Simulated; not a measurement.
# NbN under a change: isotropic strain −3.01 %

Start from NbN in the rock salt structure (space group Fm-3m, No. 225; a = 4.4122 Å; relaxed with 0.1 eV smearing).

The change: the cell is scaled by 0.9699 in all directions; the atoms relax in the strained cell.

Level of theory: r2SCAN, scalar-relativistic without spin-orbit coupling, earlier PAW set. Settings: 23×23×23 k-points, 0.1 eV Fermi–Dirac smearing.

The volume per atom shrinks by 0.94 Å³, from 10.74 Å³ to 9.80 Å³ and the shortest interatomic distance decreases by 6.6 pm to 214.0 pm. The energy rises by 98 meV/atom and the pressure goes from zero to 36.0 GPa. The band gap is still zero.

Cost of the whole job for the changed cell (relaxation, final SCF and bands): very roughly 19 core-seconds.

Stability against distortions was not tested. All final runs are without spin polarisation.
